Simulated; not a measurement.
Base system: ZrN in the rock salt structure (space group Fm-3m, No. 225; a = 4.595 Å; relaxed with 0.1 eV smearing). Axes: x, y, z lie along the cube axes.

All numbers come from plane-wave PAW DFT at the PBE level (unnamed code 420 eV), no spin-orbit coupling.

One thing is altered: a pure shear with ε_xy = ε_yx = 0.0293; the atoms relax in the strained cell.

Q: Predict the stress tensor and what it implies for the stiffness.

A: Stress of the strained cell less that of the base (GPa, compression positive):
```
    0.4    -7.1     0.0
   -7.1     0.4     0.0
    0.0     0.0    -0.2
```

Then −Δσ/γ with γ = 2ε = 0.0586 gives secant stiffness values (nonlinear terms included at this strain): C66 ≈ 121 GPa.

As a check, the harmonic strain energy −½ V₀ Δσ:ε is 16 meV/atom; the computed energy rise is 16 meV/atom.

No phonon test of stability was made. All final runs are without spin polarisation.
